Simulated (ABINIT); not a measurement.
A short convergence ladder for Sn (I4_1/amd, 2 atoms in the cell)

```
CELL_PARAMETERS angstrom
     -2.92374     2.92374     1.59477
      2.92374    -2.92374     1.59477
      2.92374     2.92374    -1.59477
ATOMIC_POSITIONS crystal
  Sn 0.25000 0.75000 0.50000
  Sn 0.00000 0.00000 0.00000
```

Base method: PBE, PAW (JTH v2.0 PBE PAW) (plane waves; ABINIT).

Base settings: pseudos = [Sn.GGA_PBE-JTH.xml]; ecut = 20 Ha; pawecutdg = 40 Ha; pawxcdev = 0; ixc = 11; occopt = 7; tsmear = 0.00367493 Ha; ngkpt = 5 5 5; nshiftk = 1; shiftk = 0 0 0.

**The force threshold of a relaxation**

On Sn (Imma, 2 atoms in the cell): one atom moved by 0.15 angstrom.

In this ladder: kptopt = 2; ionmov = 3; ntime = 40.

The mesh stays at the base's, so the ladder's end is converged at best in this setting alone.

Only quantities that move along the ladder and can be compared are tabulated.

```csv
tolmxf,free energy less the last step's (meV/atom),largest force left (eV/Å),relaxation steps
0.00389 Ha/bohr,3.19,0.0727,1
0.000972 Ha/bohr,0.10,0.0184,4
0.000389 Ha/bohr,0.10,0.0184,4
9.72e-05 Ha/bohr,0.00,0.0041,6
```

Coarsest tolmxf that holds the free energy within 1 meV/atom of the last step, with all finer ones: 0.000972 Ha/bohr; the step before is off by 3.2 meV/atom.

Coarsest tolmxf here that leaves the largest force under 0.02 eV/Å: 0.000972 Ha/bohr, with 0.0184 eV/Å left. The threshold only bounds this force from above, so a run can end well below it.

On the base run: the starting cell has typed, rounded lattice constants, without a prior relaxation at this level. Its lattice was rescaled by up to half a per cent. Without a gap this mesh is coarse (it stands for a supercell whose shortest vector is 16 Å).
